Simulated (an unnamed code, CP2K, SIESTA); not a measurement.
## One structure in several programs: Ta₂O₅ (I4/mmm, 7 atoms in the cell)

Self-consistent single point.

```
Ta2O5
1.0
   -2.65172     2.65172     4.79352
    2.65172    -2.65172     4.79352
    2.65172     2.65172    -4.79352
Ta O
2 5
Direct
  0.19809   0.19809   0.00000
  0.80191   0.80191   0.00000
  0.00000   0.00000   0.00000
  0.50000   0.00000   0.00000
  0.00000   0.00000   0.50000
  0.00000   0.50000   0.00000
  0.50000   0.50000   0.50000
```

Shared settings, as the unnamed code writes them: kpoints.mp_grid.grid = 6 6 6; scf.occupations.method = fixed. Potentials and cutoffs stand in the table.

```tsv
code	model	pressure (GPa)	largest force (eV/Å)	gap on the mesh (eV)	cutoff
unnamed code	PBEsol, PAW files made with PBE	-4.50	0.097	1.640	420 eV
CP2K	PBEsol, GPW, DZVP-MOLOPT-SR-GTH basis, GTH-PBE potentials (GTH_POTENTIALS)	-6.18	0.019	1.514	grid 500 Ry
SIESTA	GGA PBEsol, numerical atomic orbitals DZP, PseudoDojo PBEsol standard norm-conserving potentials (rewritten from UPF to PSML)	-3.93	0.147	1.332	grid 350 Ry
```

Gaps are read on the mesh.

On the unnamed code's run: spin-orbit coupling is off.

The spread over the programs that give each value: pressure within 2.25 GPa; size of the largest force within 0.128 eV/Å (it acts on Ta, and in CP2K it points the opposite way to the other two, so the forces themselves differ by more); gap on the mesh within 0.308 eV.

CP2K and SIESTA use small atom-centred bases, whose incompleteness enters pressures, forces and empty levels differently from a plane-wave cutoff. The unnamed code's pressure is given at a fixed set of plane waves; with its correction for the finite basis it is -4.21 GPa (the shift of 0.28 GPa shows how far the cutoff is from converged).

The starting cell comes from a database of computed structures (which also holds hypothetical and non-ambient phases and stackings), without a prior relaxation at this level.

Keys are those of the unnamed code.
